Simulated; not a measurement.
**α-phase Li3N: cohesive energy by level of theory**

No measured value is used here.

```tsv
level (code)	value (eV/atom)	cell (Å³/atom)
LDA	3.37	10.29
PBE	2.90	11.05
r²SCAN	(withheld)	10.88
PBE0	2.76	10.75
```

Task: Fill in the missing entries.

Result: 
- r²SCAN, value (eV/atom): 2.83

Each level is taken at its own relaxed cell. Cutoffs and k meshes differ between the levels. The program's density-functional and Hartree–Fock values are scalar-relativistic unless marked +SOC, with PAW data made under PBE.
